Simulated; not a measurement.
Consider the energy of one form of C over another. The value is E(A) − E(B), in meV per atom.

A: C (sp3 polytype, P6₃/mmc), 36 atoms in the cell; this is a structure built by hand that this text hasn't matched to a measured one, k-point mesh 15×15×1 on the run's own vectors.
```
C
1.0
    2.52385     0.00000     0.00000
   -1.26193     2.18572     0.00000
    0.00000     0.00000    37.17386
C
36
Cartesian
  0.00000   0.00000  28.66527
  0.00000   1.45715  29.18418
  0.00000   1.45715  30.72944
  1.26193   0.72857  31.24527
  1.26193   0.72857  32.79166
  0.00000   0.00000  33.30731
  0.00000   0.00000  34.85386
  0.00000   1.45715  35.36948
  0.00000   1.45715  36.91606
  1.26193   0.72857   0.25781
  1.26193   0.72857   1.80438
  0.00000   0.00000   2.32000
  0.00000   0.00000   3.86655
  0.00000   1.45715   4.38220
  0.00000   1.45715   5.92859
  1.26193   0.72857   6.44442
  1.26193   0.72857   7.98968
  0.00000   0.00000   8.50859
  0.00000   0.00000  10.07834
  1.26193   0.72857  10.59725
  1.26193   0.72857  12.14251
  0.00000   1.45715  12.65834
  0.00000   1.45715  14.20473
  0.00000   0.00000  14.72038
  0.00000   0.00000  16.26693
  1.26193   0.72857  16.78255
  1.26193   0.72857  18.32913
  0.00000   1.45715  18.84474
  0.00000   1.45715  20.39131
  0.00000   0.00000  20.90694
  0.00000   0.00000  22.45348
  1.26193   0.72857  22.96913
  1.26193   0.72857  24.51552
  0.00000   1.45715  25.03135
  0.00000   1.45715  26.57661
  0.00000   0.00000  27.09552
```

B: C (sp3 polytype, P6₃/mmc), 60 atoms in the cell; this is a structure built by hand that this text hasn't matched to a measured one, k-point mesh 15×15×1 on the run's own vectors.
```
CELL_PARAMETERS angstrom
      2.52450     0.00000     0.00000
     -1.26225     2.18628     0.00000
      0.00000     0.00000    61.91864
ATOMIC_POSITIONS crystal
  C  0.00000 0.00000 0.00018
  C  0.33333 0.66667 0.00856
  C  0.33333 0.66667 0.03351
  C  0.66667 0.33333 0.04184
  C  0.66667 0.33333 0.06682
  C  0.00000 0.00000 0.07514
  C  0.00000 0.00000 0.10012
  C  0.33333 0.66667 0.10845
  C  0.33333 0.66667 0.13342
  C  0.66667 0.33333 0.14175
  C  0.66667 0.33333 0.16673
  C  0.00000 0.00000 0.17506
  C  0.00000 0.00000 0.20003
  C  0.33333 0.66667 0.20836
  C  0.33333 0.66667 0.23334
  C  0.66667 0.33333 0.24166
  C  0.66667 0.33333 0.26664
  C  0.00000 0.00000 0.27497
  C  0.00000 0.00000 0.29994
  C  0.33333 0.66667 0.30827
  C  0.33333 0.66667 0.33325
  C  0.66667 0.33333 0.34158
  C  0.66667 0.33333 0.36655
  C  0.00000 0.00000 0.37488
  C  0.00000 0.00000 0.39986
  C  0.33333 0.66667 0.40818
  C  0.33333 0.66667 0.43316
  C  0.66667 0.33333 0.44149
  C  0.66667 0.33333 0.46644
  C  0.00000 0.00000 0.47482
  C  0.00000 0.00000 0.50018
  C  0.66667 0.33333 0.50856
  C  0.66667 0.33333 0.53351
  C  0.33333 0.66667 0.54184
  C  0.33333 0.66667 0.56682
  C  0.00000 0.00000 0.57514
  C  0.00000 0.00000 0.60012
  C  0.66667 0.33333 0.60845
  C  0.66667 0.33333 0.63342
  C  0.33333 0.66667 0.64175
  C  0.33333 0.66667 0.66673
  C  0.00000 0.00000 0.67506
  C  0.00000 0.00000 0.70003
  C  0.66667 0.33333 0.70836
  C  0.66667 0.33333 0.73334
  C  0.33333 0.66667 0.74166
  C  0.33333 0.66667 0.76664
  C  0.00000 0.00000 0.77497
  C  0.00000 0.00000 0.79994
  C  0.66667 0.33333 0.80827
  C  0.66667 0.33333 0.83325
  C  0.33333 0.66667 0.84158
  C  0.33333 0.66667 0.86655
  C  0.00000 0.00000 0.87488
  C  0.00000 0.00000 0.89986
  C  0.66667 0.33333 0.90818
  C  0.66667 0.33333 0.93316
  C  0.33333 0.66667 0.94149
  C  0.33333 0.66667 0.96644
  C  0.00000 0.00000 0.97482
```

Plane-wave PAW calculations with the program, its PAW set soft_1, cutoff 420 eV, 500 eV for r2SCAN. The structures are at rest with PBE; other levels are single points on them. HSE06 runs on coarser k-point meshes, mended by the PBE difference between the two meshes. Neutral cells; Fermi-Dirac smearing of at most 0.05 eV in the solids, energies taken to zero width. The lattices are those relaxed with PBE, so at other levels the solids can be strained, which adds to the spread. Larger cells are relaxed from a start prepared with the learned potential CHGNet, on a coarser mesh till forces fall under 0.03 eV/Å, which some starts already meet. A dispersion term (D3(BJ), or D4 for r2SCAN) was computed beside these levels and is taken off wherever the name lacks it. Space groups of crystals are read within 0.01 Å. Static lattices, no vibrational contributions. No structure search was made; lower ones may exist.

Task: Estimate the value that HSE06 returns for this input.

Result: 1 meV/atom for A less B, too close to call.

Task: List the value at the remaining levels and say how far they part.

Result: 
```
Functional  value (meV/atom)  less HSE06
----------  ----------------  ----------
PBE                        1           0
r2SCAN                     1           0
```

The levels shown span only 0 meV/atom, too little to tell them apart.
